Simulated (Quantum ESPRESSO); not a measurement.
# σxx against uniaxial strain in rock-salt PbSe (space group 225): C11 (Quantum ESPRESSO, PBE)

```
PbSe
1.0
    0.00000     3.10964     3.10964
    3.06299     0.00000     3.10964
    3.06299     3.10964     0.00000
Pb Se
1 1
Direct
  0.00000   0.00000   0.00000
  0.50000   0.50000   0.50000
```

Method: PBE, PSlibrary PAW (PBE) pseudopotentials (plane waves; Quantum ESPRESSO). Settings: ecutwfc = 72 Ry; ecutrho = 432 Ry; occupations = smearing; smearing = fd; degauss = 0.000734986 Ry; potentials = {Pb: Pb.pbe-dn-kjpaw_psl.1.0.0.UPF, Se: Se.pbe-n-kjpaw_psl.1.0.0.UPF}; K_POINTS = automatic 10 10 10 0 0 0; conv_thr = 1e-10 Ry; mixing_beta = 0.3. The cell above is the first row's. The rows stretch one cube axis (x) by the strain ε and hold the other two. Stress is positive in tension. In all rows fractional positions and the k mesh are held.

```csv
ε (%),σxx (GPa)
-1.5,-1.75
-1.0,-1.07
-0.5,-0.43
0.0,0.17
0.5,0.73
1.0,1.25
1.5,1.74
2.0,?
```

Problem. Fit σxx against ε with a parabola, and predict the withheld value at ε = 2.0.

Solution. Least squares gives σxx = 0.169 + 1.1621·ε - 0.0776·ε². Residuals (row less fit): -0.001, 0.001, 0.001, 0.001, -0.001, -0.003, 0.002; standard error 0.002 (degrees of freedom: 4). The slope at ε = 0, 1.1621 GPa per cent, gives C11 ≈ 100 × 1.1621 = 116 GPa, for the static lattice. At the withheld row, σxx = 0.169 + 1.1621 × 2.0 - 0.0776 × 2.0² = 2.183 GPa. The calculation gives 2.19 GPa, 0.007 GPa above the prediction (0.2 % of the range of σxx in the table). The row lies outside the fitted rows, so this is an extrapolation.

Carrying the step between the two nearest rows on in a straight line would have given 2.23, off by 0.04; series whose last step already gives the withheld value aren't shown. The reference cell has the volume at which an earlier scan in this program and functional put its minimum by a fit. The runs keep the symmetry of the cell, so they don't test it for distortions. The unstrained cell stands at a pressure of -0.17 GPa, and the constants belong to that pressure. By symmetry this strain leaves no force on the atoms; the largest in the rows is 0.000 eV/Å. Spin-orbit coupling is off. Cutoffs and mesh are single choices, not tested for convergence of this quantity. Series with a scatter that would blur these digits, or in which a gap closes, are not shown. Strain series were run only where this level's volume lies within 10 % of a first guess from the measured size.
